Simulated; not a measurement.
Cell of PtSe2 on PtSe2 on PtSe2 (PtSe2 octahedral (1T); facing atoms over hollows or bridges), atoms relaxed in a fixed cell:

```xyz
9
Lattice="3.7067 0.0000 0.0000 -1.8534 3.2101 0.0000 0.0000 0.0000 32.0600" Properties=species:S:1:pos:R:3 pbc="T T T"
Se     1.8534     1.0700     9.7166
Pt     0.0000     0.0000    11.0550
Se     0.0000     2.1401    12.3580
Se     1.8534     1.0700    14.7129
Pt     0.0000     0.0000    16.0302
Se     0.0000     2.1401    17.3476
Se     1.8534     1.0700    19.7017
Pt     0.0000     0.0000    21.0048
Se     0.0000     2.1401    22.3432
```

These are PBE+D3(BJ) (plane waves to 420 eV, PAW) values and carry that method's errors. Scalar-relativistic, without spin–orbit coupling. Its k-point mesh 9×9×1, Fermi–Dirac width 0.01 eV. A dipole correction is on.

**Question.** Give the plane-averaged electrostatic potential energy of an electron along the normal (the smooth PAW potential), about its mean over the cell, from 5 Å under the lowest atom to 5 Å over the highest.

**Answer.** 
```
z (Å) | V (eV)
    4.750 | ############################## 4.67
    5.195 | ############################## 4.67
    5.492 | ############################## 4.67
    5.937 | ############################## 4.67
    6.234 | ############################## 4.67
    6.679 | ############################## 4.67
    6.976 | ############################## 4.66
    7.421 | ############################## 4.62
    7.867 | ############################## 4.47
    8.163 | ############################# 4.21
    8.609 | ########################### 2.98
    8.906 | ####################### 0.43
    9.351 | ################# -2.94
    9.648 | ################ -3.76
   10.093 | ############# -5.44
   10.538 | ##### -10.10
   10.835 | # -12.68
   11.280 | # -12.81
   11.577 | ##### -10.49
   12.022 | ############# -5.60
   12.468 | ################ -3.90
   12.765 | ################# -3.05
   13.210 | ####################### 0.29
   13.507 | ######################### 1.87
   13.952 | ##################### -0.61
   14.249 | ################## -2.80
   14.694 | ############### -4.10
   15.139 | ############ -6.23
   15.436 | ###### -9.66
   15.882 |  -13.28
   16.178 |  -13.28
   16.624 | ###### -9.67
   16.921 | ############ -6.23
   17.366 | ############### -4.10
   17.811 | ################## -2.80
   18.108 | ##################### -0.62
   18.553 | ######################### 1.87
   18.850 | ####################### 0.29
   19.295 | ################# -3.05
   19.592 | ################ -3.89
   20.037 | ############# -5.60
   20.483 | ##### -10.49
   20.780 | # -12.81
   21.225 | # -12.68
   21.522 | ##### -10.09
   21.967 | ############# -5.43
   22.412 | ################ -3.75
   22.709 | ################# -2.93
   23.154 | ####################### 0.43
   23.451 | ########################### 2.99
   23.897 | ############################# 4.21
   24.193 | ############################## 4.48
   24.639 | ############################## 4.62
   25.084 | ############################## 4.66
   25.381 | ############################## 4.67
   25.826 | ############################## 4.68
   26.123 | ############################## 4.68
   26.568 | ############################## 4.68
   26.865 | ############################## 4.68
   27.310 | ############################## 4.68
```
